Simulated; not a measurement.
**KI: response to strain**

The reference is KI in the rock salt structure (space group Fm-3m, No. 225; a = 7.0056 Å). Axes: x, y, z lie along the cube axes.

Strains are applied to the cell and any free atomic positions relax; under biaxial strain the out-of-plane vector relaxes too.

Calculations: plane-wave PAW DFT at the PBEsol level (unnamed code 420 eV), no SOC.

Candidates:
(a) biaxial strain −1.67 %, plane normal [111], relaxed out of plane
(b) biaxial strain −2.08 %, plane normal [111], relaxed out of plane
(c) biaxial strain +0.83 %, plane normal [111], relaxed out of plane

Q: Order them by out-of-plane strain, lowest first.

A: (c) biaxial strain +0.83 %, plane normal [111], relaxed out of plane (-0.94 %), (a) biaxial strain −1.67 %, plane normal [111], relaxed out of plane (+1.96 %), (b) biaxial strain −2.08 %, plane normal [111], relaxed out of plane (+2.42 %)

No phonon test of stability was made.
